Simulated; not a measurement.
The slab is Si(100) 2x1 dimer surface, one row of 4 dimers, 5 layers, bottom layer H-capped and fixed, every top atom capped by H; cell 7.7 x 15.3 Å; two neighbouring H replaced by OH; about 5 Å thick over the host's atoms, 24 atoms held; the lower dihydride is canted and the layers over it are shifted sideways by a few tenths of an Å, alike in all states. Method: PBE-D3(BJ) (plane waves to 420 eV, PAW). Sampling: 2x1x1 k points. The slab states were run without spin polarisation. Slab thickness, cell and mesh are as stated and are not converged limits. Energies are static: no zero-point or thermal part. Each state was relaxed from one prepared geometry.

End state of this step: TMB exchanges a ligand with a surface O-H group and alkane forms. Atoms near the product:

```csv
atom,x (Å),y (Å),z (Å)
Si(33),9.345,12.150,7.603
Si(35),4.076,12.149,7.609
Si(38),4.724,10.236,6.399
H(60),8.822,12.144,9.008
H(61),4.599,12.156,9.014
O(62),4.345,8.298,9.226
H(63),5.779,10.534,11.129
O(64),9.038,8.375,9.232
H(65),9.877,8.427,9.730
B(a0),5.090,7.612,10.168
C(a1),6.315,6.722,9.765
H(a2),6.370,5.796,10.355
H(a3),6.363,6.457,8.699
H(a4),7.238,7.283,9.987
C(a5),6.703,10.738,10.577
H(a6),6.571,10.454,9.528
H(a7),6.935,11.806,10.636
H(a8),7.528,10.156,11.000
C(a9),4.634,7.772,11.667
H(a10),4.001,8.652,11.845
H(a11),4.044,6.882,11.951
H(a12),5.484,7.799,12.363
```

**Question.** What energy does it take to move CH4 into the gas, one a cell, with the surface relaxed behind it, and what are its closest contacts before it leaves?

**Answer.** 0.17 eV. Its closest contacts to the rest of the cell: H(a7)...H(60) 2.51 Å, H(a6)...H(61) 2.66 Å, H(63)...H(a10) 2.69 Å.

Here TMB is trimethylboron.
